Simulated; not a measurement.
Input and output of a self-consistent single point for a (110) slab of CsI (cut from a parent of space group no. 221; 6 atoms in the cell) (unnamed code).

Computed with PBEsol, default PAW files made with PBE (plane waves; the unnamed code).

The change in words: vacuum of 10 angstrom (first run: 14 Å). Reference geometry:
```
CELL_PARAMETERS angstrom
      4.55629     0.00000     0.00000
      0.00000     6.44357     0.00000
      0.00000     0.00000    20.44348
ATOMIC_POSITIONS crystal
  Cs 0.00000 0.50000 0.34241
  I  0.50000 0.00000 0.34241
  Cs 0.00000 0.00000 0.50000
  I  0.50000 0.50000 0.50000
  Cs 0.00000 0.50000 0.65759
  I  0.50000 0.00000 0.65759
```

Reference input (self-consistent single point, DFT, PBEsol, plane waves, default PAW files made with PBE): basis.ecutwfc = 420 eV; kpoints.mp_grid.grid = 4 3 1; hamiltonian.xc = pbesol; hamiltonian.pseudopotentials = {kind: paw} (the program's default PAW files); scf.occupations.method = fermi_dirac; scf.occupations.width = 0.01 eV. This run's input differs from it in these lines:

Unnamed-code input:
```diff
@@ -5,10 +5,10 @@
     - [0.000000, 6.443567, 0.000000]
-    - [0.000000, 0.000000, 20.443484]
+    - [0.000000, 0.000000, 16.443500]
   atoms:
-    - { symbol: Cs, position: [0.000000, 0.500000, 0.342407] }
-    - { symbol: I, position: [0.500000, 0.000000, 0.342407] }
+    - { symbol: Cs, position: [0.000000, 0.500000, 0.304072] }
+    - { symbol: I, position: [0.500000, 0.000000, 0.304072] }
     - { symbol: Cs, position: [0.000000, 0.000000, 0.499998] }
     - { symbol: I, position: [0.500000, 0.500000, 0.499998] }
-    - { symbol: Cs, position: [0.000000, 0.500000, 0.657593] }
-    - { symbol: I, position: [0.500000, 0.000000, 0.657593] }
+    - { symbol: Cs, position: [0.000000, 0.500000, 0.695928] }
+    - { symbol: I, position: [0.500000, 0.000000, 0.695928] }
 basis:
```

Log, with long lists cut:

```
SCF iter   1: F=—  HF=-39063.003526 eV  |F-HF|=—  |Δ(HF+E_count)|=         —  Δρ=1.31e-3  dr2=2.20e-2  ethr=1.77e-3  ⟨swp⟩=16.5  Hψ=1573  notcnv=0
all-band conjugate gradients solve this SCF's bands
preconditioner: auto → Resta (q_TF=auto, 2.014 Å⁻¹)
SCF iter   2: F=—  HF=-39063.002883 eV  |F-HF|=—  |Δ(HF+E_count)|=   6.43e-4  Δρ=6.90e-4  dr2=3.03e-3  ethr=2.83e-5  ⟨swp⟩=4.7  Hψ=576  notcnv=0  defer=18
SCF iter   3: F=—  HF=-39063.004251 eV  |F-HF|=—  |Δ(HF+E_count)|=   1.37e-3  Δρ=2.55e-4  dr2=3.66e-4  ethr=3.88e-6  ⟨swp⟩=3.8  Hψ=490  notcnv=0  defer=18
SCF iter   4: F=—  HF=-39063.004557 eV  |F-HF|=—  |Δ(HF+E_count)|=   3.07e-4  Δρ=6.61e-5  dr2=2.52e-5  ethr=4.69e-7  ⟨swp⟩=2.8  Hψ=495  notcnv=0  defer=18
SCF iter   5: F=—  HF=-39063.004588 eV  |F-HF|=—  |Δ(HF+E_count)|=   3.05e-5  Δρ=1.42e-5  dr2=7.90e-7  ethr=3.23e-8  ⟨swp⟩=2.0  Hψ=480  notcnv=0  defer=18
SCF iter   6: F=-39063.004590 eV  HF=-39063.004590 eV  |F-HF|=8.01e-8  |Δ(HF+E_count)|=   2.19e-6  Δρ=3.30e-6  dr2=4.57e-8  ethr=1.28e-10  ⟨swp⟩=15.5  Hψ=1522  notcnv=0
SCF 1 converged in 6 iterations: F = -39063.004590 eV  dr2 = 4.57e-8
Free energy (F): -39063.004590 eV
Internal energy: -39063.004590 eV  (E = F + TS)
E sigma→0 (E₀):  -39063.004590 eV
Fermi energy:    2.101878 eV
--- Forces (eV/Å), atoms counted from 1 ---
  atom   1  Cs     0.00000000     0.00000000     0.11308377
  atom   2  I      0.00000000     0.00000000     0.01382121
  atom   3  Cs     0.00000000     0.00000000     0.00000000
  atom   4  I      0.00000000     0.00000000     0.00000000
  atom   5  Cs     0.00000000     0.00000000    -0.11308377
  atom   6  I      0.00000000     0.00000000    -0.01382121
--- Stress (GPa, compression-positive) ---
       -0.073697       0.000000       0.000000
        0.000000      -0.927942       0.000000
        0.000000       0.000000      -0.267142
  P = ⅓ Tr σ = -0.4229 GPa (-4.229 kbar)
  The stress holds the Pulay correction. Without it, at fixed plane waves, as pw.x and ABINIT print it: P = -0.4281 GPa
```

The run converged in 6 iterations. Against the reference run the free energy hardly moves (within 1 meV/atom), the largest force hardly changes (0.112 to 0.113 eV/Å) and the gap on the mesh goes from 3.300 to 3.258 eV.

The starting cell has typed, rounded lattice constants, without a prior relaxation at this level. The slab is cut from that crystal, and its faces are unrelaxed. Its lattice was rescaled by up to half a per cent. Spin-orbit coupling is off. Spin polarisation is off, though cut faces can carry moments; a gap of a slab can lie between surface states.
